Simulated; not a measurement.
Data:

```xyz
5
Lattice="5.9535 0.4440 0.4440 0.4440 5.9535 0.4440 0.4440 0.4440 5.9535" Properties=species:S:1:pos:R:3 pbc="T T T"
Cs     0.0000     0.0000     0.0000
Pb     3.4207     3.4207     3.4207
Br     3.1987     3.1987     0.4440
Br     0.4440     3.1987     3.1987
Br     3.1987     0.4440     3.1987
```

Level of theory: PBEsol with spin-orbit coupling, rigid bands (plane waves, PAW). Condition of this run: uniaxial stress along [111] of -2 GPa (compression positive) (the target of the relaxation). Geometry: five-atom cell of the cubic high-temperature phase, without octahedral tilts, relaxed with PBEsol, then loaded as said.

**Question.** Predict the electron conductivity mass at 300 K in the limit of light doping (non-degenerate carriers) along the Cartesian x axis (n e² τ/σxx; y and z are equivalent).

**Answer.** 0.124 mₑ.

**Question.** Predict the hole conductivity mass at 300 K, again in the limit of light doping, along the Cartesian x axis (n e² τ/σxx; y and z are equivalent).

**Answer.** 0.129 mₑ.

**Question.** And the band gap?

**Answer.** 0.43 eV at this level; semilocal functionals usually fall short of the measured gap.

Rigid bands, one relaxation time for all states, no polarons. The masses aren't isotropic: σ also has positive off-diagonal elements, so both carriers are lighter along [111] than across it.
